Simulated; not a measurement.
**KTaO3, carrier doping**

Start from KTaO3 in the cubic perovskite structure (space group Pm-3m, No. 221; a = 3.989 Å).

Carriers are added at fixed cell with a uniform background; the Fermi–Dirac width is that of 300 K.

All numbers come from r2SCAN (PAW; 500 eV plane waves; no SOC), earlier PAW set.

Notes on the quantities. Fermi level from band edge: Fermi level relative to the doped band's edge (positive inside the band; rounded to 0.05 eV). The k-mesh is 12×12×12, which is coarse for the steep conduction bands: read the overall rise of the Fermi level with electron doping, not the uneven steps between rows.

| case | gap between the host's bands | Fermi level from band edge |
|---|---|---|
| undoped | 2.64 eV | – |
| electrons 2.0×10^21 cm⁻³ | 2.75 eV | +0.30 eV |
| electrons 5.0×10^21 cm⁻³ | 2.92 eV | +0.50 eV |
| electrons 7.0×10^21 cm⁻³ | 3.02 eV | +0.80 eV |
| electrons 1.0×10^22 cm⁻³ | 3.17 eV | +0.90 eV |
| holes 2.0×10^21 cm⁻³ | 2.71 eV | +0.05 eV |
| holes 5.0×10^21 cm⁻³ | 2.82 eV | +0.15 eV |
| holes 7.0×10^21 cm⁻³ | 2.90 eV | +0.20 eV |
| holes 1.0×10^22 cm⁻³ | 3.00 eV | +0.25 eV |

Charged cell with a jellium background: band edges are those of the host's band count, energies are not comparable with the neutral cell, and many-body gap narrowing is missing. With Ta present, leaving out spin-orbit coupling can change the band edges. No phonon test of stability was made.
